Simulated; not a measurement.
TaN: response to strain

Consider TaN in the rock salt structure (space group Fm-3m, No. 225; a = 4.4170 Å). Axes: x, y, z lie along the cube axes.

Strains are applied to the cell and any free atomic positions relax; under stress the whole cell relaxes.

Calculations: PBE/PAW, spin-orbit coupling left out.

Notes on the quantities. energy relative to the base: free energy F.

| change | energy relative to the base | space group | shortest interatomic distance |
|---|---|---|---|
| base | 0 meV/atom | Fm-3m (No. 225) | 2.209 Å |
| isotropic strain −1.91 % | [?] | Fm-3m (No. 225) | 2.166 Å |
| uniaxial strain ε_zz = +1.85 % | +7.5 meV/atom | I4/mmm (No. 139) | 2.209 Å |
| uniaxial stress, 3 GPa tension along z | +0.5 meV/atom | I4/mmm (No. 139) | 2.207 Å |

Task: Some entries are withheld; estimate them.

Result: 
- isotropic strain −1.91 %, energy relative to the base: +39 meV/atom

Without a gap, meshes like the base's 18×18×18 leave anisotropic stresses uncertain by several tenths of a GPa, and small strain energies with them. Beyond what the load breaks, stability against distortions was not tested. All final runs are without spin polarisation. This is not the structure that TaN has at room temperature and ambient pressure.
